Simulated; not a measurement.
The starting structures come from a database of crystals and need not be the phases stable at ambient conditions.

Consider the following.

```
CELL_PARAMETERS angstrom
      7.10155     0.00000     0.00000
      0.00000     7.49917     0.00000
      3.22202     3.74959     3.72133
ATOMIC_POSITIONS crystal
  Ca 0.60890 0.86336 0.27328
  Ca 0.39110 0.13664 0.72672
  H  0.02972 0.35903 0.81752
  H  0.97028 0.64097 0.18248
  H  0.97028 0.17655 0.18248
  H  0.02972 0.82345 0.81752
  C  0.50000 0.60393 0.00000
  C  0.50000 0.39607 0.00000
  Cl 0.86970 0.23803 0.52394
  Cl 0.13030 0.76197 0.47606
  O  0.49274 0.79118 0.77698
  O  0.50726 0.20882 0.22302
  O  0.50726 0.56816 0.22302
  O  0.49274 0.43184 0.77698
  O  0.00000 0.18604 0.00000
  O  0.00000 0.81396 0.00000
```

Space group of this cell: C2/m. The cell is taken as given; by r2SCAN its mean pressure is -3.3 GPa.

Transport runs along the normal of the first two printed cell vectors.

No gap correction and no spin-orbit coupling; mid-gap values are interpolated between computed energies.

Task: State the band gap and the smallest decay constant κ at mid-gap according to r2SCAN.

Result: Gap 4.01 eV on a 6×8×8 mesh; κ = 0.479 1/Å, at the zone centre.
